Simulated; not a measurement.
```yaml
crystal:
  lattice:
    - [6.68171, -0.00014, 0.03024]
    - [3.34070, 5.78605, 0.09495]
    - [0.23506, -0.95642, 24.75693]
  atoms:
    - { symbol: C, position: [0.15793, 0.97670, 0.01857] }
    - { symbol: C, position: [0.84292, 0.71690, 0.01962] }
    - { symbol: C, position: [0.28187, 0.44067, 0.02585] }
    - { symbol: C, position: [0.50136, 0.45851, 0.01935] }
    - { symbol: C, position: [0.94668, 0.22802, 0.02488] }
    - { symbol: C, position: [0.70427, 0.21100, 0.02594] }
    - { symbol: C, position: [0.36872, 0.00929, 0.02489] }
    - { symbol: C, position: [0.11664, 0.88156, 0.08250] }
    - { symbol: C, position: [0.82454, 0.72795, 0.08079] }
    - { symbol: C, position: [0.24590, 0.44773, 0.08494] }
    - { symbol: C, position: [0.53121, 0.57583, 0.08250] }
    - { symbol: C, position: [0.95931, 0.29711, 0.08579] }
    - { symbol: C, position: [0.68250, 0.16357, 0.08564] }
    - { symbol: C, position: [0.39007, 0.02108, 0.08485] }
    - { symbol: C, position: [0.72144, 0.35357, 0.10822] }
    - { symbol: C, position: [0.44163, 0.20893, 0.10534] }
    - { symbol: C, position: [0.87235, 0.92450, 0.10212] }
    - { symbol: C, position: [0.15274, 0.06873, 0.10818] }
    - { symbol: C, position: [0.58094, 0.77591, 0.10168] }
    - { symbol: C, position: [0.29350, 0.64111, 0.10477] }
    - { symbol: C, position: [0.00724, 0.49321, 0.10375] }
    - { symbol: C, position: [0.71627, 0.36074, 0.16909] }
    - { symbol: C, position: [0.43311, 0.21604, 0.16764] }
    - { symbol: C, position: [0.86338, 0.92932, 0.16638] }
    - { symbol: C, position: [0.14683, 0.07362, 0.16900] }
    - { symbol: C, position: [0.57568, 0.78485, 0.16634] }
    - { symbol: C, position: [0.28795, 0.64666, 0.16755] }
    - { symbol: C, position: [0.00241, 0.50171, 0.16703] }
    - { symbol: C, position: [0.33535, 0.83693, 0.18853] }
    - { symbol: C, position: [0.04859, 0.69467, 0.18785] }
    - { symbol: C, position: [0.47640, 0.40986, 0.18886] }
    - { symbol: C, position: [0.76309, 0.55221, 0.18857] }
    - { symbol: C, position: [0.19215, 0.26660, 0.18861] }
    - { symbol: C, position: [0.90596, 0.12291, 0.18886] }
    - { symbol: C, position: [0.62209, 0.97854, 0.18721] }
    - { symbol: C, position: [0.32908, 0.84352, 0.25086] }
    - { symbol: C, position: [0.04213, 0.70126, 0.25066] }
    - { symbol: C, position: [0.46999, 0.41604, 0.25113] }
    - { symbol: C, position: [0.75679, 0.55911, 0.25094] }
    - { symbol: C, position: [0.18552, 0.27320, 0.25090] }
    - { symbol: C, position: [0.89930, 0.12940, 0.25105] }
    - { symbol: C, position: [0.61485, 0.98579, 0.25037] }
    - { symbol: C, position: [0.94528, 0.32276, 0.27165] }
    - { symbol: C, position: [0.65896, 0.17934, 0.27163] }
    - { symbol: C, position: [0.08788, 0.89381, 0.27158] }
    - { symbol: C, position: [0.37442, 0.03627, 0.27142] }
    - { symbol: C, position: [0.80255, 0.75091, 0.27164] }
    - { symbol: C, position: [0.51654, 0.60838, 0.27178] }
    - { symbol: C, position: [0.23006, 0.46565, 0.27184] }
    - { symbol: C, position: [0.93886, 0.32945, 0.33411] }
    - { symbol: C, position: [0.65241, 0.18607, 0.33420] }
    - { symbol: C, position: [0.08124, 0.90061, 0.33398] }
    - { symbol: C, position: [0.36790, 0.04278, 0.33394] }
    - { symbol: C, position: [0.79601, 0.75755, 0.33417] }
    - { symbol: C, position: [0.51007, 0.61500, 0.33407] }
    - { symbol: C, position: [0.22343, 0.47208, 0.33429] }
    - { symbol: C, position: [0.55672, 0.80683, 0.35500] }
    - { symbol: C, position: [0.26863, 0.66500, 0.35466] }
    - { symbol: C, position: [0.69865, 0.37959, 0.35466] }
    - { symbol: C, position: [0.98352, 0.52223, 0.35547] }
    - { symbol: C, position: [0.41176, 0.23531, 0.35496] }
    - { symbol: C, position: [0.12769, 0.09333, 0.35472] }
    - { symbol: C, position: [0.84098, 0.95003, 0.35493] }
    - { symbol: C, position: [0.55056, 0.81308, 0.41765] }
    - { symbol: C, position: [0.26246, 0.67126, 0.41667] }
    - { symbol: C, position: [0.69220, 0.38619, 0.41679] }
    - { symbol: C, position: [0.97626, 0.52946, 0.41875] }
    - { symbol: C, position: [0.40501, 0.24190, 0.41747] }
    - { symbol: C, position: [0.12125, 0.09964, 0.41714] }
    - { symbol: C, position: [0.83422, 0.95724, 0.41738] }
    - { symbol: C, position: [0.16381, 0.29335, 0.43932] }
    - { symbol: C, position: [0.88063, 0.15018, 0.43690] }
    - { symbol: C, position: [0.31120, 0.86086, 0.43719] }
    - { symbol: C, position: [0.59468, 0.00652, 0.43874] }
    - { symbol: C, position: [0.02181, 0.72343, 0.43920] }
    - { symbol: C, position: [0.73684, 0.57811, 0.43967] }
    - { symbol: C, position: [0.45115, 0.43485, 0.43631] }
    - { symbol: C, position: [0.15467, 0.30077, 0.50367] }
    - { symbol: C, position: [0.87411, 0.15797, 0.49784] }
    - { symbol: C, position: [0.30619, 0.86470, 0.49851] }
    - { symbol: C, position: [0.58867, 0.01419, 0.50203] }
    - { symbol: C, position: [0.01611, 0.73339, 0.50304] }
    - { symbol: C, position: [0.72809, 0.58341, 0.50489] }
    - { symbol: C, position: [0.44582, 0.43959, 0.49660] }
    - { symbol: C, position: [0.77385, 0.78159, 0.52538] }
    - { symbol: C, position: [0.48658, 0.62584, 0.52202] }
    - { symbol: C, position: [0.91306, 0.34566, 0.52382] }
    - { symbol: C, position: [0.20974, 0.49272, 0.52178] }
    - { symbol: C, position: [0.63433, 0.21146, 0.51941] }
    - { symbol: C, position: [0.35102, 0.05451, 0.52062] }
    - { symbol: C, position: [0.06823, 0.93015, 0.52074] }
    - { symbol: C, position: [0.75425, 0.81166, 0.58647] }
    - { symbol: C, position: [0.45633, 0.55019, 0.58267] }
    - { symbol: C, position: [0.88132, 0.25223, 0.58773] }
    - { symbol: C, position: [0.23910, 0.53810, 0.57986] }
    - { symbol: C, position: [0.63619, 0.28030, 0.58037] }
    - { symbol: C, position: [0.29490, 0.05307, 0.57888] }
    - { symbol: C, position: [0.09363, 0.02020, 0.57838] }
    - { symbol: Ni, position: [0.78234, 0.13642, 0.80280] }
    - { symbol: Ni, position: [0.28110, 0.63816, 0.80166] }
    - { symbol: Ni, position: [0.73064, 0.06883, 0.70142] }
    - { symbol: Ni, position: [0.21990, 0.57961, 0.70304] }
    - { symbol: Ni, position: [0.32251, 0.09252, 0.69946] }
    - { symbol: Ni, position: [0.78408, 0.63603, 0.70187] }
    - { symbol: Ni, position: [0.21893, 0.07862, 0.80369] }
    - { symbol: Ni, position: [0.72219, 0.57108, 0.80427] }
    - { symbol: Si, position: [0.59145, 0.93857, 0.76877] }
    - { symbol: Si, position: [0.09005, 0.43058, 0.76526] }
    - { symbol: Si, position: [0.44147, 0.71459, 0.65144] }
    - { symbol: Si, position: [0.92921, 0.27531, 0.66400] }
    - { symbol: Si, position: [0.58862, 0.43780, 0.73332] }
    - { symbol: Si, position: [0.09527, 0.94389, 0.73213] }
    - { symbol: Si, position: [0.52654, 0.09137, 0.61947] }
    - { symbol: Si, position: [0.99861, 0.68454, 0.62967] }
    - { symbol: Ni, position: [0.71523, 0.08481, 0.90449] }
    - { symbol: Ni, position: [0.20284, 0.57925, 0.90177] }
    - { symbol: Ni, position: [0.26124, 0.15558, 0.90718] }
    - { symbol: Ni, position: [0.76724, 0.64408, 0.90714] }
    - { symbol: Si, position: [0.63922, 0.98769, 0.98602] }
    - { symbol: Si, position: [0.03912, 0.43604, 0.98361] }
    - { symbol: Si, position: [0.40566, 0.78665, 0.87095] }
    - { symbol: Si, position: [0.90589, 0.27467, 0.87467] }
    - { symbol: Si, position: [0.55016, 0.48572, 0.94290] }
    - { symbol: Si, position: [0.09728, 0.92647, 0.94416] }
    - { symbol: Si, position: [0.41327, 0.27455, 0.84024] }
    - { symbol: Si, position: [0.91023, 0.77255, 0.83926] }
```

The first 98 atoms are the substrate (C-dia), the rest the film (NiSi).

These are PBE (plane waves to 420 eV, PAW) values and carry that method's errors. Spin–orbit coupling is left out; the runs are not spin-polarised; PBE gaps are too small against experiment. Its k-point mesh 5×5×1, Fermi–Dirac width 0.05 eV.

Problem. Describe the bonding at the interfaces and give the barriers.

Solution. A periodic stack without vacuum, MnP-type NiSi (1 0 0) on diamond (1 1 1) (film strained to the substrate, started from cuts of the bulks and a machine-learned relaxation): substrate slab C98, film Ni12Si16, surface cells [[-2, 3], [-3, 1]] and [[1, 1], [-1, 1]], film strained by -0.7 and +3.0 %, outermost planes C/C and Si/Si as cut, which need not be the usual terminations and can put a slab off its formula.
| Property | Value |
|---|---|
| interface area | 38.7 Å² |
| period | 24.77 Å |
| gaps between the outermost planes at the two interfaces | 0.79 and 0.81 Å |
| C–Si contacts across the interfaces within 1.22 times the sum of covalent radii | 15, mean 1.94 Å |
| hole barrier (PBE) | 0.50 eV |
| electron barrier (PBE) | 3.62 eV |
